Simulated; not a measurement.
## Point defect Al vacancy (V_Al) in RuAl (Pm-3m)

These are PBE, PAW (plane waves to 420 eV) values and carry that method's errors. Set-up: 54-site cell; 4×4×4 shifted k-points; start: the Al site; not converged in cell size; the relaxation kept the symmetry of the starting site.

Neighbours after relaxation, in Å: of the emptied site: Ru 2.53, Ru 2.53, Ru 2.53, Ru 2.53, Ru 2.53, Ru 2.53, Ru 2.53, Ru 2.53 (the shell may go on).

Formation energies E_f are those of the neutral cell. Chemical conditions: Al-rich (Δμ(Al) = -0.84 eV, bounded by Al3Ru2 (I4/mmm); only phases computed here count, gases as isolated molecules at 0 K); Ru-rich (Δμ(Al) = -1.28 eV; only phases computed here count, gases as isolated molecules at 0 K). Reference phases: Al: fcc Al.

```csv
charge,moment (μB),point group,largest move off a lattice site (Å),"E_f, Al-rich (eV)","E_f, Ru-rich (eV)"
0,not spin-polarised,Oh,0.08,3.39,2.95
```

Point groups are those of the whole cell at tolerances of 0.03 and 0.1 Å ("near" where only the looser one holds); none is given for unsettled states.

All states together cost about 5 core-minutes (a rough figure).
